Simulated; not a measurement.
**Nb on the In site (Nb_In) (bixbyite In2O3 host)**

The numbers are results of PBE, PAW (plane waves to 420 eV), not measurements. The supercell holds 80 host sites (1×1×1 repeats of a cell of 80 atoms), with a 2×2×2 Γ-centred k-point sampling for the final energies. Site at the start: the 8b In site (site symmetry C3i). Energies of charged states are corrected for periodic images (point charge plus alignment at distant sites). Dielectric constants: PBE linear response of the host. Host gap at this level: 0.94 eV. A cell of this size leaves errors of a few tenths of an eV. PBE underestimates the host's gap, which shifts levels and can delocalise carriers. Spin–orbit coupling is left out. Each state is the lowest found from its start.

Formation energies E_f are given with the Fermi level at the valence-band maximum. Chemical conditions: In-rich (Δμ(In) = 0.00 eV, Δμ(Nb) = -2.78 eV, bounded by Nb2O5 (C2/c); only phases computed here count, gases as isolated molecules at 0 K); O-rich (Δμ(In) = -3.89 eV, Δμ(Nb) = -9.27 eV, bounded by Nb2O5 (C2/c); only phases computed here count, gases as isolated molecules at 0 K). Reference phases: In: tetragonal indium, Nb: bcc Nb.

Charges with a result: +2, +1, 0, −1. Others weren't obtained, and one of them could lie lower, also by skipping a charge.

```tsv
charge	moment (μB)	point group	largest move off a lattice site (Å)	image correction with alignment (eV)	E_f, In-rich (eV)	E_f, O-rich (eV)	above the lowest spin state (eV)
+2	not spin-polarised	C3i	0.22	0.68	-3.21	-0.62	0.00
+1*	quenched	C3i	0.22	–	–	–	0.00
0*	fractional	–	0.21	–	–	–	0.00
0*	not spin-polarised	C3i	0.21	–	–	–	0.00
−1†	fractional	–	0.20	-0.02	–	–	0.00
−1†	fractional	–	0.20	-0.02	–	–	0.00
```

* At this level the carrier isn't localised at the defect: at charge +1 electrons occupy the conduction band; at charge 0 electrons occupy the conduction band. Such a state is shallow or no state of the defect, and this cell gives it no level.

† Not settled in this cell, so no level is given: charge −1: fractional moment, a level filled in part, level within 0.1 eV of a band edge or past it.

Point groups are those of the whole cell at tolerances of 0.03 and 0.1 Å ("near" where only the looser one holds); none is given for unsettled states.

Starting moments that weren't kept: charge +1 began with 1 μB and ended with 0.0; charge 0 began with 2 μB and ended with 0.2; charge −1 began with 1 μB and ended with 0.5; charge −1 began with 3 μB and ended with 0.5.

Flagged in the runs: a doubtful potential alignment, a host whose relaxation on this sampling wasn't shown to rest, a strain field that reaches the edge of the cell, host ions not shown at rest.

All states together cost around 3 core-hours (rough).
